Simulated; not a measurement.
What uniaxial strain ε_zz = −0.50 % does to Ba

The reference is Ba in the bcc (W type) structure (space group Im-3m, No. 229; a = 4.8819 Å; relaxed with 0.1 eV smearing). Axes: x, y, z lie along the cube axes.

Perturbation: uniaxial strain ε_zz = −0.50 %, all other strain components held at zero, atoms relaxed at fixed cell.

Computed with an electronic-structure code, PBEsol, PAW, cutoff 420 eV, no spin-orbit coupling. Γ-centred 19×19×19 mesh, Fermi–Dirac width 0.1 eV.

The volume per atom drops by 0.29 Å³, from 58.17 Å³ to 57.88 Å³ and the space group goes from Im-3m (No. 229) to I4/mmm (No. 139). The shortest interatomic distance drops by 0.007 Å to 4.221 Å and the energy is nearly the same. The band gap remains zero and the stress (xx, yy, zz, yz, xz, xy; compression positive) amounts to (0.04, 0.04, 0.07, 0.00, 0.00, 0.00) GPa.

Whether these cells are dynamically stable was not tested.
